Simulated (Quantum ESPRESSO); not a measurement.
## A self-consistent single point of Lu (P-1, 2 atoms in the cell) with Quantum ESPRESSO

Method: PBE, PSlibrary PAW (PBE) pseudopotentials (plane waves; Quantum ESPRESSO 7.5).

Input as run:

```fortran
&control
 calculation = 'scf',
 prefix = 'lu',
 outdir = './work',
 pseudo_dir = './',
 tprnfor = .true.,
 tstress = .true.,
/
&system
 ibrav = 0,
 nat = 2,
 ntyp = 1,
 ecutwfc = 50,
 ecutrho = 400,
 occupations = 'smearing',
 smearing = 'gauss',
 degauss = 0.0073499,
/
&electrons
 conv_thr = 1.0d-10,
 mixing_beta = 0.7,
/
ATOMIC_SPECIES
Lu   174.9668  Lu.pbe-spdn-kjpaw_psl.1.0.0.UPF
ATOMIC_POSITIONS crystal
Lu    0.3320820000    0.6602320000    0.2486020000
Lu    0.6679180000    0.3397680000    0.7513980000
K_POINTS automatic
9 9 5  0 0 0
CELL_PARAMETERS angstrom
   3.5180500000     0.0000000000     0.0000000000
  -1.7590250000     3.0467210000     0.0000000000
   0.0000000000     0.0000000000     5.4460800000
```

The program printed (abridged):

```
     file Lu.pbe-spdn-kjpaw_psl.1.0.0.UPF: wavefunction(s)  5S 5P 5D renormalized
     Message from routine setup:
     using ibrav=0 with symmetry is DISCOURAGED, use correct ibrav instead
     G-vector sticks info
     --------------------
     sticks:   dense  smooth     PW     G-vecs:    dense   smooth      PW
     Sum        1213     595    187                53021    18725    3103

     bravais-lattice index     =            0
     lattice parameter (alat)  =       6.6482  a.u.
     unit-cell volume          =     393.9266 (a.u.)^3
     number of atoms/cell      =            2
     number of atomic types    =            1
     number of electrons       =        22.00
     number of Kohn-Sham states=           15
     kinetic-energy cutoff     =      50.0000  Ry
     charge density cutoff     =     400.0000  Ry
     scf convergence threshold =      1.0E-10
     mixing beta               =       0.7000
     number of iterations used =            8  plain     mixing
     Exchange-correlation= SLA  PW   PBX  PBC
                           (   1   4   3   4   0   0   0)

     crystal axes: (cart. coord. in units of alat)
               a(1) = (   1.000000   0.000000   0.000000 )
               a(2) = (  -0.500000   0.866025   0.000000 )
               a(3) = (   0.000000   0.000000   1.548039 )

     reciprocal axes: (cart. coord. in units 2 pi/alat)
               b(1) = (  1.000000  0.577350 -0.000000 )
               b(2) = (  0.000000  1.154700  0.000000 )
               b(3) = (  0.000000 -0.000000  0.645978 )

     ./Lu.pbe-spdn-kjpaw_psl.1.0.0.UPF
     Pseudo is Projector augmented-wave + core cor, Zval = 11.0
     Shape of augmentation charge: PSQ
     Using radial grid of 1271 points,  6 beta functions with:
     Q(r) pseudized with 0 coefficients

     atomic species   valence    mass     pseudopotential
     Lu               11.00   174.96680     Lu( 1.00)

      2 Sym. Ops., with inversion, found

   Cartesian axes

     site n.     atom                  positions (alat units)
         1        Lu     tau(   1) = (   0.0019660   0.5717777   0.3848457  )
         2        Lu     tau(   2) = (   0.4980340   0.2942478   1.1631937  )

     number of k points=   203  Gaussian smearing, width (Ry)=  0.0073

     Number of k-points >= 100: set verbosity='high' to print them.

     Dense  grid:    53021 G-vectors     FFT dimensions: (  45,  45,  72)

     Smooth grid:    18725 G-vectors     FFT dimensions: (  30,  30,  48)

     Initial potential from superposition of free atoms

     starting charge      21.9686, renormalised to      22.0000

     Self-consistent Calculation

     iteration #  1     ecut=    50.00 Ry     beta= 0.70
     Davidson diagonalization with overlap
     ethr =  1.00E-02,  avg # of iterations =  2.0

     Threshold (ethr) on eigenvalues was too large:
     Diagonalizing with lowered threshold

     Davidson diagonalization with overlap
     ethr =  8.91E-05,  avg # of iterations =  2.7

     total energy              =   -1334.86308208 Ry
     estimated scf accuracy    <       0.02430840 Ry

     iteration #  2     ecut=    50.00 Ry     beta= 0.70
     Davidson diagonalization with overlap
     ethr =  1.10E-04,  avg # of iterations =  2.0

     total energy              =   -1334.86602793 Ry
     estimated scf accuracy    <       0.00145008 Ry

     iteration #  3     ecut=    50.00 Ry     beta= 0.70
     Davidson diagonalization with overlap
     ethr =  6.59E-06,  avg # of iterations =  2.0

     total energy              =   -1334.86592282 Ry
     estimated scf accuracy    <       0.00288878 Ry

   [... 4 blocks of this kind left out ...]

     iteration #  8     ecut=    50.00 Ry     beta= 0.70
     Davidson diagonalization with overlap
     ethr =  4.71E-11,  avg # of iterations =  2.2

     total energy              =   -1334.86647724 Ry
     estimated scf accuracy    <          3.0E-10 Ry

     iteration #  9     ecut=    50.00 Ry     beta= 0.70
     Davidson diagonalization with overlap
     ethr =  1.37E-12,  avg # of iterations =  3.8

     End of self-consistent calculation

     Number of k-points >= 100: set verbosity='high' to print the bands.

     the Fermi energy is    10.2078 ev

!    total energy              =   -1334.86647724 Ry
     estimated scf accuracy    <          4.9E-11 Ry
     smearing contrib. (-TS)   =      -0.00142008 Ry
     internal energy E=F+TS    =   -1334.86505717 Ry

     The total energy is F=E-TS. E is the sum of the following terms:
     one-electron contribution =     -41.79072548 Ry
     hartree contribution      =      28.03484469 Ry
     xc contribution           =    -112.03605770 Ry
     ewald contribution        =    -120.07536743 Ry
     one-center paw contrib.   =   -1088.99775125 Ry

     convergence has been achieved in   9 iterations

     Forces acting on atoms (cartesian axes, Ry/au):

     atom    1 type  1   force =    -0.00081360    0.00207455    0.00284457
     atom    2 type  1   force =     0.00081360   -0.00207455   -0.00284457

     Total force =     0.005110     Total SCF correction =     0.000039

          total   stress  (Ry/bohr**3)                   (kbar)     P=        1.48
   0.00000739  -0.00000348  -0.00000025            1.09       -0.51       -0.04
  -0.00000348  -0.00001156   0.00000065           -0.51       -1.70        0.10
  -0.00000025   0.00000065   0.00003429           -0.04        0.10        5.04

   JOB DONE.
```

The run converged in 9 iterations. The shear parts of the printed stress aren't reliable, owing to a known fault in this code's stress with PAW.

The starting cell comes from a database of computed structures (which also holds hypothetical and non-ambient phases and stackings), without a prior relaxation at this level. Its atoms were displaced at random from the sites of space group no. 194.

Cost on one core of a shared machine: roughly 60 s.
